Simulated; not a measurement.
**InAs: strain tensor (xx, yy, zz, yz, xz, xy) = (+0.48, −0.07, +0.39, +0.13, +0.31, +0.28) %**

The reference is InAs in the zinc blende structure (space group F-43m, No. 216; a = 6.187 Å). Axes: x, y, z lie along the cube axes.

Now apply this change: strain tensor (xx, yy, zz, yz, xz, xy) = (+0.48, −0.07, +0.39, +0.13, +0.31, +0.28) %, atoms relaxed at fixed cell.

Level of theory: PBE, without spin-orbit coupling, earlier PAW set. Γ-centred 9×9×9 mesh, Fermi–Dirac width 0.05 eV.

- Volume per atom: 29.84 Å³ (base 29.60 Å³)
- Shortest interatomic distance: 2.683 Å (base 2.679 Å)
- Energy relative to the base (free energy F): +0.6 meV/atom
- Band gap: zero (base zero)
- Valley order (the lowest conduction-band minima on the path, energy above the VBM, named in the base's zone): Γ 0.01 eV; L along [1-1-1] 0.75 eV; L along [11-1] 0.78 eV; L along [1-11] 0.78 eV
- Stress (xx, yy, zz, yz, xz, xy; compression positive): (-0.4, -0.3, -0.4, -0.1, -0.2, -0.2) GPa (rough)

Without a gap, meshes like the base's 9×9×9 leave anisotropic stresses uncertain by several tenths of a GPa, and small strain energies with them. Whether these cells are dynamically stable was not tested. The final runs are not spin-polarised. Gaps under 0.05 eV, about the width of the smearing, are given as zero. The zero or small gap of InAs can change with the level of theory.
